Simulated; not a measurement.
**Response to strain in ZnS**

The parent structure is ZnS in the zinc blende structure (space group F-43m, No. 216; a = 5.297 Å). Axes: x, y, z lie along the cube axes.

Strains are applied to the cell and any free atomic positions relax; under biaxial strain the out-of-plane vector relaxes too.

The values are results of Kohn–Sham DFT with the LDA functional, run with PAW and 420 eV plane waves, no spin-orbit coupling, not measurements.

Candidates:
(a) biaxial strain −3.00 %, plane normal [001], relaxed out of plane
(b) biaxial strain +1.50 %, plane normal [001], relaxed out of plane
(c) biaxial strain −0.50 %, plane normal [001], relaxed out of plane

Notes on the quantities. energy relative to the base: free energy F.

Problem. Order them by energy relative to the base, highest first.

Solution. (a) biaxial strain −3.00 %, plane normal [001], relaxed out of plane (+11 meV/atom), (b) biaxial strain +1.50 %, plane normal [001], relaxed out of plane (+2.6 meV/atom), (c) biaxial strain −0.50 %, plane normal [001], relaxed out of plane (+0.3 meV/atom)

Whether these cells are dynamically stable was not tested.
